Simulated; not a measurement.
Antifluorite K2Se

Level of theory: r²SCAN+SOC (plane waves, PAW).

Run with plane-wave cutoff 560 eV, 8×8×8 k mesh, Fermi–Dirac smearing 0.01 eV, PAW data made under PBE.

Cell (measured lattice):

```yaml
crystal:
  lattice:
    - [0.00000, 3.83800, 3.83800]
    - [3.83800, 0.00000, 3.83800]
    - [3.83800, 3.83800, 0.00000]
  atoms:
    - { symbol: K, position: [0.25000, 0.25000, 0.25000] }
    - { symbol: K, position: [0.75000, 0.75000, 0.75000] }
    - { symbol: Se, position: [0.00000, 0.00000, 0.00000] }
```

```
Quantity                                                  Value
-------------------------------------------  ------------------
band gap                                     2.46 eV (indirect)
smallest direct gap on the k points sampled             2.59 eV
```

Note: cell and atoms aren't relaxed at this level.

Static lattice: no zero-point or thermal effects.

Cost on a shared machine: very roughly 3 core-minutes.
